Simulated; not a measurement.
The starting structures come from a database of crystals and need not be the phases stable at ambient conditions.

# Evanescent states of AuBr (I4_1/amd, not sure to be the ambient phase, 8 atoms a cell, 28.0 Å³ an atom) along the normal of (101)

Method: r2SCAN (plane waves, PAW).

The gap is the functional's own. No spin-orbit coupling. Mid-gap values are interpolated on the energy grid.

Energies count from the valence-band top; κ is the least over a 6×6 mesh across the current.

| E (eV) | κ (1/Å) | where |
|---|---|---|
| 0.06 | 0.073 | Γ |
| 0.17 | 0.114 | Γ |
| 0.28 | 0.136 | Γ |
| 0.39 | 0.150 | Γ |
| 0.49 | 0.160 | Γ |
| 0.60 | 0.167 | Γ |
| 0.71 | 0.171 | Γ |
| 0.82 | 0.174 | Γ |
| 0.94 | 0.175 | Γ |
| 1.04 | 0.174 | Γ |
| 1.16 | 0.172 | Γ |
| 1.26 | 0.168 | Γ |
| 1.38 | 0.163 | Γ |
| 1.49 | 0.155 | Γ |
| 1.59 | 0.146 | Γ |
| 1.71 | 0.134 | Γ |
| 1.81 | 0.119 | Γ |
| 1.93 | 0.098 | Γ |
| 2.04 | 0.069 | Γ |

Problem. How thick must the barrier be to attenuate the transmission by 10^4 when the electrodes' Fermi level lies at 1.04 eV, and what attenuation does that film give at 1.38 eV?

Solution. d = 4 ln 10 / (2 × 0.174) = 26.5 Å. At 1.38 eV it gives 4 × 0.163/0.174 = 3.7 decades.
